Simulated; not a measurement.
The reference is PbTiO3 (space group P4mm, No. 99; a = 3.839 Å, c = 4.781 Å).

Computed with PBE/PAW, spin-orbit coupling left out.

One change was made to it. Results:

| quantity | base | after |
|---|---|---|
| smallest direct gap | 2.89 eV | 1.61 eV |
| shortest interatomic distance | 174.0 pm | 184.0 pm |
| band gap | 1.97 eV | 1.56 eV |

Which change produced these results?
(A) pressure −1 GPa
(B) pressure 1.8 GPa
(C) pressure 4.2 GPa
(D) pressure 18 GPa
(E) pressure 9 GPa

D, pressure 18 GPa. For comparison, the band gap in the other runs: pressure 9 GPa gives 1.67 eV; pressure −1 GPa gives 2.02 eV; pressure 1.8 GPa gives 1.89 eV; pressure 4.2 GPa gives 1.77 eV.

From pressure 9 GPa on, the axis ratios lie over 15 % from the base's, so the cell there is far from its starting form. Spin-orbit coupling, missing from the scalar runs, can matter with Pb. Load acts through the strain it causes; cell and atoms are relaxed under it. Stability against distortions was not tested. Competing high-pressure phases were not computed. All final runs are without spin polarisation.
